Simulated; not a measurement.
# Worked sum: energy change on adding N to slab B from N2 (gas)

Consider the energy change on adding N to slab B from N2 (gas). Reaction: cell B + 1/2 N2 (gas) → cell A. The sign is products less reactants.

A: a slab of Mo (bcc, Im-3m) cut along (110), 25 atoms, oblique cell of 5.48 × 8.94 Å (28.3 Å²), symmetry Cm within 0.02 Å, 12.2 Å thick under 16 Å of vacuum, in-plane vectors held at the crystal's; planes from bottom to top: Mo4 × 6 | N, its two faces unlike (dipole correction applied); added, foreign or displaced atoms, above the top plane: N bound to 3 Mo at 1.95–2.13 Å; against B it holds N more, on a cell with four atoms a plane. Spin state of A with PBE: run without spin.

B: a slab of Mo (bcc, Im-3m) cut along (110), 24 atoms, oblique cell of 5.48 × 8.94 Å (28.3 Å²), symmetry Cmme within 0.02 Å, 11.0 Å thick under 16 Å of vacuum, in-plane vectors held at the crystal's; planes from bottom to top: Mo4 × 6; all atoms within 0.5 Å of the crystal's sites, so no reconstruction; spin state with PBE: run without spin.

Setting: static, neutral cells (PAW) whose structures rest at the PBE level. The program runs with its default PAW set. Other levels take these structures. The lattices are those relaxed with PBE, so at other levels the solids can be strained, which adds to the spread. Larger cells are relaxed from a start prepared with the learned potential CHGNet till forces fall under 0.03 eV/Å, which some starts already meet. A dispersion term (D3(BJ), or D4 for r2SCAN) was computed beside these levels and is taken off wherever the name lacks it. The PAW files were made for PBE and serve at the other functionals too. Space groups of crystals are read within 0.01 Å. The d electrons get no Hubbard U. Cell A has symmetry Cm within 0.02 Å and got no random move, so less symmetric positions, which may lie lower, weren't tried.

Total energies of the cells in eV, at zero smearing width. They compare only within one column; the weights balance every element.

```tsv
cell	atoms	weight	r2SCAN	RPBE
A: Mo(110) slab with N	25	+1	-119598.37983	-119490.57071
B: Mo(110) slab	24	−1	-119211.61757	-119103.32520
N2 (gas)	2	−1/2	-769.61785	-771.50821
```

r2SCAN: (-119598.37983) − (-119211.61757) − 1/2 × (-769.61785) = -1.953 eV.

RPBE: (-119490.57071) − (-119103.32520) − 1/2 × (-771.50821) = -1.491 eV.

What follows from the r2SCAN value: Per mole of the reaction as written, -1.953 eV × 96.485 = -188.4 kJ.
